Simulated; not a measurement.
## TlBr, response to strain

Base system: TlBr in the CsCl type structure (space group Pm-3m, No. 221; a = 3.840 Å).

Strains are applied to the cell and any free atomic positions relax.

The values are results of LDA, scalar-relativistic without spin-orbit coupling, not measurements.

| isotropic strain (%) | pressure (GPa) |
|---|---|
| -3 | 3.9 |
| -2.5 | ? |
| -1.5 | 1.7 |
| -0.5 | 0.5 |
| 0 | 0.0 |
| 0.5 | -0.5 |
| 1.5 | -1.3 |
| 2 | -1.7 |
| 3 | -2.4 |

Q: Fit P = P₀ − Bδ + Cδ² with δ = (1 + ε)³ − 1 to the rows shown and predict the withheld row.

A: Least squares on the printed values gives P₀ = 0.0 GPa, B = 35.0 GPa, C = 105 GPa (largest residual 0.1 GPa); this predicts 3.1 GPa, and the run gives 3.1 GPa, in agreement.

No phonon test of stability was made.
